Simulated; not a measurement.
The parent structure is LiNbO3 in its paraelectric high-temperature phase (space group R-3c, No. 167), held in this symmetry; the ground state is the polar R3c phase.

```
CELL_PARAMETERS angstrom
      2.59116     1.49601     4.54918
     -2.59116     1.49601     4.54918
      0.00000    -2.99202     4.54918
ATOMIC_POSITIONS crystal
  Li 0.75000 0.75000 0.75000
  Li 0.25000 0.25000 0.25000
  Nb 0.00000 0.00000 0.00000
  Nb 0.50000 0.50000 0.50000
  O  0.62960 0.87040 0.25000
  O  0.37040 0.12960 0.75000
  O  0.25000 0.62960 0.87040
  O  0.75000 0.37040 0.12960
  O  0.87040 0.25000 0.62960
  O  0.12960 0.75000 0.37040
```

The values are results of PBEsol (plane waves to 420 eV, PAW, without spin-orbit coupling), not measurements.

One change was made to it. Results:

| quantity | base | after |
|---|---|---|
| lattice parameter a | 5.182 Å | 5.086 Å |
| valley order (the lowest conduction-band minima on the path, energy above the VBM, named in the base's zone) | F (1/2, 0, 1/2) 2.55 eV; Γ 2.60 eV | F (1/2, 0, 1/2) 2.69 eV; Γ 2.76 eV |
| smallest direct gap | 2.65 eV | 2.76 eV |

Problem. What was done to the base?
(A) pressure 5 GPa
(B) pressure 10 GPa
(C) pressure 3 GPa
(D) pressure 1.5 GPa
(E) pressure 0.3 GPa

Solution. B, pressure 10 GPa. For comparison, the valley order in the other runs: pressure 5 GPa gives F (1/2, 0, 1/2) 2.65 eV; Γ 2.71 eV; pressure 1.5 GPa gives F (1/2, 0, 1/2) 2.58 eV; Γ 2.63 eV; pressure 3 GPa gives F (1/2, 0, 1/2) 2.61 eV; Γ 2.67 eV; pressure 0.3 GPa gives F (1/2, 0, 1/2) 2.56 eV; Γ 2.61 eV.

Load acts through the strain it causes; cell and atoms are relaxed under it. Stability against distortions was not tested. Competing high-pressure phases were not computed.

The program is a quantum-chemistry and plane-wave code.
